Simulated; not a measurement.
Starting geometry of a relaxation of a model of amorphous Si$_{48}$N$_{60}$, as a machine-learned potential (CHGNet) left it. It is a model cell: composition and starting density were chosen by hand, and all elements were melted together. Formal charges leave 12 electrons over.

```yaml
crystal:
  lattice:
    - [10.91452, 0.00000, 0.00000]
    - [0.00000, 10.91452, 0.00000]
    - [0.00000, 0.00000, 10.91452]
  atoms:
    - { symbol: Si, position: [0.41521, 0.82269, 0.69501] }
    - { symbol: Si, position: [0.77207, 0.65058, 0.55430] }
    - { symbol: Si, position: [0.39046, 0.28267, 0.00267] }
    - { symbol: Si, position: [0.44162, 0.30593, 0.57560] }
    - { symbol: Si, position: [0.76779, 0.09495, 0.26549] }
    - { symbol: Si, position: [0.11650, 0.11778, 0.41402] }
    - { symbol: Si, position: [0.30406, 0.19032, 0.77901] }
    - { symbol: Si, position: [0.89752, 0.82902, 0.72539] }
    - { symbol: Si, position: [0.72145, 0.19787, 0.83171] }
    - { symbol: Si, position: [0.88694, 0.60066, 0.11800] }
    - { symbol: Si, position: [0.95718, 0.43857, 0.47056] }
    - { symbol: Si, position: [0.51770, 0.37363, 0.21176] }
    - { symbol: Si, position: [0.10951, 0.74374, 0.23308] }
    - { symbol: Si, position: [0.36884, 0.01750, 0.48711] }
    - { symbol: Si, position: [0.08958, 0.48665, 0.68821] }
    - { symbol: Si, position: [0.81738, 0.93138, 0.49079] }
    - { symbol: Si, position: [0.71646, 0.69687, 0.02750] }
    - { symbol: Si, position: [0.86939, 0.19554, 0.57797] }
    - { symbol: Si, position: [0.97659, 0.18298, 0.07233] }
    - { symbol: Si, position: [0.50877, 0.95911, 0.22329] }
    - { symbol: Si, position: [0.46308, 0.82202, 0.40418] }
    - { symbol: Si, position: [0.34064, 0.60150, 0.27687] }
    - { symbol: Si, position: [0.08926, 0.47729, 0.22896] }
    - { symbol: Si, position: [0.03293, 0.70652, 0.51833] }
    - { symbol: Si, position: [0.68836, 0.39818, 0.47749] }
    - { symbol: Si, position: [0.31809, 0.80611, 0.07051] }
    - { symbol: Si, position: [0.47561, 0.57627, 0.52137] }
    - { symbol: Si, position: [0.50935, 0.84727, 0.96013] }
    - { symbol: Si, position: [0.90763, 0.63281, 0.82060] }
    - { symbol: Si, position: [0.22292, 0.25605, 0.19819] }
    - { symbol: Si, position: [0.60782, 0.14797, 0.58677] }
    - { symbol: Si, position: [0.27469, 0.64425, 0.70028] }
    - { symbol: Si, position: [0.61039, 0.16343, 0.05992] }
    - { symbol: Si, position: [0.46753, 0.56362, 0.02915] }
    - { symbol: Si, position: [0.47797, 0.08013, 0.82037] }
    - { symbol: Si, position: [0.10239, 0.98385, 0.07072] }
    - { symbol: Si, position: [0.95824, 0.05561, 0.82817] }
    - { symbol: Si, position: [0.89928, 0.34943, 0.83824] }
    - { symbol: Si, position: [0.33527, 0.45574, 0.80204] }
    - { symbol: Si, position: [0.01925, 0.93780, 0.32672] }
    - { symbol: Si, position: [0.14580, 0.84888, 0.83259] }
    - { symbol: Si, position: [0.70221, 0.42674, 0.01506] }
    - { symbol: Si, position: [0.14258, 0.35374, 0.95755] }
    - { symbol: Si, position: [0.82430, 0.36133, 0.24287] }
    - { symbol: Si, position: [0.77499, 0.95850, 0.94870] }
    - { symbol: Si, position: [0.73502, 0.79595, 0.30554] }
    - { symbol: Si, position: [0.08109, 0.00398, 0.60517] }
    - { symbol: Si, position: [0.22638, 0.39879, 0.43965] }
    - { symbol: N, position: [0.66968, 0.83969, 0.97773] }
    - { symbol: N, position: [0.01284, 0.75999, 0.81159] }
    - { symbol: N, position: [0.62499, 0.56808, 0.00293] }
    - { symbol: N, position: [0.83858, 0.34428, 0.52347] }
    - { symbol: N, position: [0.74554, 0.35267, 0.87862] }
    - { symbol: N, position: [0.58533, 0.83893, 0.29692] }
    - { symbol: N, position: [0.91740, 0.59359, 0.50306] }
    - { symbol: N, position: [0.03227, 0.61668, 0.17386] }
    - { symbol: N, position: [0.77653, 0.70474, 0.18212] }
    - { symbol: N, position: [0.15533, 0.38418, 0.11850] }
    - { symbol: N, position: [0.41897, 0.71139, 0.98519] }
    - { symbol: N, position: [0.87507, 0.20155, 0.75191] }
    - { symbol: N, position: [0.99295, 0.29636, 0.95473] }
    - { symbol: N, position: [0.82533, 0.45413, 0.11460] }
    - { symbol: N, position: [0.43717, 0.91600, 0.08768] }
    - { symbol: N, position: [0.09740, 0.40270, 0.54656] }
    - { symbol: N, position: [0.40659, 0.44041, 0.94638] }
    - { symbol: N, position: [0.96388, 0.41319, 0.31312] }
    - { symbol: N, position: [0.60113, 0.30617, 0.56715] }
    - { symbol: N, position: [0.67548, 0.37625, 0.31783] }
    - { symbol: N, position: [0.26817, 0.79575, 0.75066] }
    - { symbol: N, position: [0.85852, 0.20461, 0.18641] }
    - { symbol: N, position: [0.39657, 0.96080, 0.33872] }
    - { symbol: N, position: [0.60967, 0.32228, 0.09079] }
    - { symbol: N, position: [0.38225, 0.42848, 0.49148] }
    - { symbol: N, position: [0.96521, 0.04003, 0.98963] }
    - { symbol: N, position: [0.45336, 0.14347, 0.53290] }
    - { symbol: N, position: [0.64384, 0.55100, 0.52349] }
    - { symbol: N, position: [0.96187, 0.87350, 0.58021] }
    - { symbol: N, position: [0.75616, 0.08073, 0.53924] }
    - { symbol: N, position: [0.21175, 0.02764, 0.51573] }
    - { symbol: N, position: [0.37635, 0.32329, 0.71905] }
    - { symbol: N, position: [0.09224, 0.99684, 0.76462] }
    - { symbol: N, position: [0.00956, 0.13330, 0.54382] }
    - { symbol: N, position: [0.07381, 0.78045, 0.38463] }
    - { symbol: N, position: [0.13612, 0.62996, 0.61719] }
    - { symbol: N, position: [0.38372, 0.27521, 0.16569] }
    - { symbol: N, position: [0.48336, 0.91183, 0.81600] }
    - { symbol: N, position: [0.21373, 0.51214, 0.32659] }
    - { symbol: N, position: [0.41973, 0.66828, 0.40127] }
    - { symbol: N, position: [0.25433, 0.24373, 0.92973] }
    - { symbol: N, position: [0.43100, 0.65632, 0.65565] }
    - { symbol: N, position: [0.45055, 0.52373, 0.18754] }
    - { symbol: N, position: [0.48471, 0.15697, 0.96347] }
    - { symbol: N, position: [0.19602, 0.88476, 0.98400] }
    - { symbol: N, position: [0.75506, 0.78369, 0.46573] }
    - { symbol: N, position: [0.83647, 0.94954, 0.32331] }
    - { symbol: N, position: [0.43947, 0.88622, 0.55254] }
    - { symbol: N, position: [0.85588, 0.64843, 0.96814] }
    - { symbol: N, position: [0.05692, 0.88707, 0.18428] }
    - { symbol: N, position: [0.61154, 0.13051, 0.74425] }
    - { symbol: N, position: [0.83691, 0.95268, 0.80210] }
    - { symbol: N, position: [0.19962, 0.25535, 0.35960] }
    - { symbol: N, position: [0.26496, 0.72260, 0.19593] }
    - { symbol: N, position: [0.72531, 0.10761, 0.96296] }
    - { symbol: N, position: [0.62047, 0.07435, 0.19444] }
    - { symbol: N, position: [0.12293, 0.13664, 0.13246] }
    - { symbol: N, position: [0.17394, 0.45178, 0.82532] }
    - { symbol: N, position: [0.80799, 0.69821, 0.70789] }
    - { symbol: N, position: [0.94583, 0.48488, 0.76762] }
```

Calculation: PBE, scalar-relativistic without spin-orbit coupling (plane waves to 420 eV, PAW). Sampling: the zone centre alone; Fermi-Dirac width 0.02 eV; no spin polarisation. The cell may change its shape at fixed volume.

Cut-offs for bonds: Si-Si 2.60 Å, Si-N 2.12 Å, N-N 1.70 Å. Two cations that share two anions don't count as bonded, nor two that share one unless they lie closer than Si-Si 2.38 Å.

Task: What does the relaxation do?

Result: The energy falls by 56 meV/atom in 18 steps, and the largest force component goes from 2.41 to 0.019 eV/Å. Self-consistency was reached. Stress components of up to 5.8 GPa stay. Mean coordination at one set of cut-offs (metal atoms count anions alone where O, N, F or Cl are present): Si 3.94 to 3.94, N 3.05 to 3.02. A later run seeded with moments lost them.

Task: Which 6 atoms move most, and how (Å, apart from the cell's own change and a common shift)?

Result: 
| atom | dx | dy | dz |
|---|---|---|---|
| Si47 | 0.71 | 0.93 | 0.51 |
| Si45 | 0.09 | -0.18 | 0.34 |
| Si5 | -0.23 | 0.27 | 0.13 |
| N95 | 0.16 | -0.28 | 0.20 |
| N77 | -0.20 | -0.23 | 0.01 |
| N74 | 0.22 | 0.17 | -0.06 |
